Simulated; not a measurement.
## Several settings converged on the (110) slab of CsCl (cut from a parent of space group no. 225, the rock-salt form, not the caesium-chloride type that is stable at ambient conditions; 8 atoms in the cell)

```
CsCl
1.0
    6.99206     0.00000     0.00000
    0.00000     4.94413     0.00000
    0.00000     0.00000    21.41619
Cl Cs
4 4
Cartesian
  0.00000   3.70810   7.00001
  3.49603   1.23603   9.47210
  0.00000   3.70810  11.94409
  3.49603   1.23603  14.41618
  0.00000   1.23603   9.47210
  3.49603   3.70810   7.00001
  0.00000   1.23603  14.41618
  3.49603   3.70810  11.94409
```

Base method: LDA (PW92), default PAW files made with PBE (plane waves).

Base settings: basis.ecutwfc = 420 eV; kpoints.mp_grid.grid = 3 5 1; hamiltonian.xc = lda; hamiltonian.pseudopotentials = {kind: paw} (the program's default PAW files); scf.occupations.method = fermi_dirac; scf.occupations.width = 0.05 eV.

The count of work is k-points × plane waves × bands × iterations; it is no time. 

**The k-point mesh**

Only quantities that move along the ladder and can be compared are tabulated.

```tsv
kpoints.mp_grid.grid	free energy less the last step's (meV/atom)	largest difference of a force vector from the last step's (eV/Å)	gap on the mesh (eV)	count of work / last
1 2 1	189.82	0.064	3.749	0.057
2 2 1	4.32	0.009	3.910	0.11
2 3 1	3.80	0.002	3.914	0.11
3 4 1	0.15	0.000	3.921	0.17
3 5 1	0.14	0.000	3.921	0.17
4 5 1	0.01	0.000	3.921	0.26
4 6 1	0.01	0.000	3.921	0.34
5 7 1	0.00	0.000	3.921	0.34
6 8 1	0.00	0.000	3.921	0.57
7 9 1	0.00	0.000	3.921	0.57
8 11 1	0.00	0.000	3.921	0.86
9 13 1	0.00	0.000	3.921	1.0
```

Coarsest kpoints.mp_grid.grid that holds the forces within 0.02 eV/Å of the last step, with all finer ones: 2 2 1, at 0.11 of the last step's count of work; the step before is off by 0.064 eV/Å.

Coarsest kpoints.mp_grid.grid that holds the free energy within 5 meV/atom of the last step, with all finer ones: 2 2 1, at 0.11 of the last step's count of work; the step before is off by 190 meV/atom.

Two neighbours can agree and both be off: 2 2 1 and 2 3 1 differ by 0.53 meV/atom in the free energy, yet lie 4.32 and 3.80 meV/atom from the last step.

**The depth of the slab**

On a (110) slab of CsCl (cut from a parent of space group no. 225; 4 atoms in the cell), and deeper slabs.

Surface energy = (E_slab − N e_bulk)/2A, with e_bulk from the bulk crystal on its finest mesh (145 k-points); errors per atom of slab and bulk, whose meshes differ, grow with N.

The mesh stays at the base's, so the ladder's end is converged at best in this setting alone.

Only quantities that move along the ladder and can be compared are tabulated.

| atoms | unrelaxed surface energy (J/m²) | gap on the mesh (eV) | count of work / last |
|---|---|---|---|
| 4 | 0.263 | 4.142 | 0.057 |
| 8 | 0.278 | 3.921 | 0.17 |
| 12 | 0.279 | 3.915 | 0.32 |
| 16 | 0.280 | 3.922 | 0.51 |
| 20 | 0.280 | 3.928 | 0.73 |
| 24 | 0.280 | 3.931 | 1.0 |

Smallest size that holds the gap on the mesh within 0.02 eV of the last step, with all finer ones: 8, at 0.17 of the last step's count of work; the step before is off by 0.21 eV.

Smallest size that holds the unrelaxed surface energy within 0.01 J/m² of the last step, with all finer ones: 8, at 0.17 of the last step's count of work; the step before is off by 0.017 J/m².

On the base run: the starting cell comes from a database of computed structures (which also holds hypothetical and non-ambient phases and stackings), without a prior relaxation at this level. The slab is cut from that crystal, and its faces are unrelaxed. Its lattice was rescaled by up to half a per cent. Spin polarisation is off, though cut faces can carry moments; a gap of a slab can lie between surface states.

Keys are those of the program.
